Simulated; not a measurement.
A bare Ta wire along [111], 19 atoms a period, stretched and compressed along its axis from its relaxed period of 2.796 Å, atoms relaxed at each length.

The numbers are results of PBE (plane waves to 420 eV, PAW), not measurements. Mesh 1×1×22. No spin polarisation, so a magnetic state wasn't tested. Periodic along z alone, with about 11 Å of vacuum beside it. An idealised model, cut from the bulk lattice. Symmetry and one short period hold its shape; lower forms weren't sought. Values not marked SOC lack spin–orbit coupling. Buckling under compression is shut out by symmetry and the short period. Energies are free energies at a Fermi–Dirac width of 0.05 eV, from the unstrained cell.

| strain (%) | energy (meV a period) | axial force (nN) |
|---|---|---|
| -3.0 | +197 | -7.57 |
| -1.5 | +51 | -3.77 |
| 0.0 | 0 | -0.01 |
| +1.5 | +44 | +3.16 |
| +3.0 | +158 | +5.59 |
| +6.0 | +606 | +11.52 |

The slope of the force at zero strain is 230 nN.
